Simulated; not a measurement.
The parent structure is TaC in the rock salt structure (space group Fm-3m, No. 225; relaxed with 0.1 eV smearing).

```yaml
crystal:
  lattice:
    - [0.00000, 2.23793, 2.23793]
    - [2.23793, 0.00000, 2.23793]
    - [2.23793, 2.23793, 0.00000]
  atoms:
    - { symbol: C, position: [0.00000, 0.00000, 0.00000] }
    - { symbol: Ta, position: [0.50000, 0.50000, 0.50000] }
```

Cartesian axes are those of the cell as printed.

Computed with Kohn–Sham DFT with the PBE functional, run with PAW and 420 eV plane waves, no SOC.

One change was made to it. Results:

| quantity | base | after |
|---|---|---|
| out-of-plane strain | – | +1.28 % |
| mean in-plane stress (compression positive) | – | +35.0 GPa |

**Question.** Name the change that was made.
(A) biaxial strain +1.73 %, plane normal [111]
(B) biaxial strain −4.02 %, plane normal [110]
(C) biaxial strain −3.51 %, plane normal [001]

**Answer.** C, biaxial strain −3.51 %, plane normal [001]. For comparison, the out-of-plane strain in the other runs: biaxial strain +1.73 %, plane normal [111] gives -1.23 %; biaxial strain −4.02 %, plane normal [110] gives +2.81 %.

Relaxations keep the symmetry of their start, so a distortion to a lower symmetry or another phase is not found. So far from ambient conditions the real material may have changed phase.
